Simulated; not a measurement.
Base system: TiS$_{2}$ in the CdI2 type structure (space group P-3m1, No. 164; a = 3.3606 Å, c = 5.5224 Å; layered, stacked along the Cartesian z axis).

Perturbation: a free-standing slab of 1 layer (3 atoms, 3 a layer) is cut normal to the stacking axis, with 15 Å of vacuum and the in-plane cell relaxed.

Levels (PAW): PBE-D3(BJ) (420 eV, no spin-orbit coupling); r2SCAN (500 eV, scalar-relativistic without spin-orbit coupling); PBE+SOC (420 eV, noncollinear with spin-orbit coupling).

One geometry, relaxed with PBE-D3(BJ), under each level:

```
level       band gap
----------  --------
PBE-D3(BJ)      zero
r2SCAN             ?
PBE+SOC         zero
```

### Question
Give the withheld r2SCAN results.

### Answer

- r2SCAN, band gap: 0.14 eV

Single points use the geometry relaxed with PBE-D3(BJ). Differences between runs with and without spin-orbit coupling are approximate. Whether these cells are dynamically stable was not tested. The runs without spin-orbit coupling are not spin-polarised. The zero or small gap of TiS2 can change with the level of theory.
